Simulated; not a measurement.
LaCo2B2: magnetic orders

Take LaCo2B2 (space group I4/mmm, No. 139; non-magnetic) as the base.

```
CELL_PARAMETERS angstrom
     -1.77894     1.77894     5.06524
      1.77894    -1.77894     5.06524
      1.77894     1.77894    -5.06524
ATOMIC_POSITIONS crystal
  La 0.00000 0.00000 0.00000
  Co 0.75000 0.25000 0.50000
  Co 0.25000 0.75000 0.50000
  B  0.66616 0.66616 0.00000
  B  0.33384 0.33384 0.00000
```

Each order is relaxed in cell and atoms; arrows give the starting signs on the magnetic atoms.

Level of theory: PBEsol, PAW, 420 eV (scalar-relativistic without spin-orbit coupling).

| variant | lattice parameter a | c/a ratio |
|---|---|---|
| base | 3.558 Å | 2.847 |
| ↑↓↑↓ start, q = (1/2, 1/2, 1/2), 10 atoms | 3.558 Å | 2.848 |
| ↑↓↓↑ start, q = (1/2, 1/2, 1/2), 10 atoms | 3.558 Å | 2.848 |
| ↑↓↓↑ start, q = (0, 0, 1/2), 10 atoms | 3.557 Å | 2.848 |
| ↑↓ start, q = (0, 0, 0), 5 atoms | 3.558 Å | 2.847 |
| non-magnetic | 3.558 Å | 2.847 |
| ↑↓↑↓ start, q = (0, 0, 1/2), 10 atoms | 3.557 Å | 2.848 |

No phonon test of stability was made. Seeded moments were not kept for ↑↓↑↓ start, q = (1/2, 1/2, 1/2), 10 atoms, the base, ↑↓↓↑ start, q = (1/2, 1/2, 1/2), 10 atoms and ↑↓↓↑ start, q = (0, 0, 1/2), 10 atoms and more. The final runs are not spin-polarised. An odd electron count without spin: LaCo2B2.
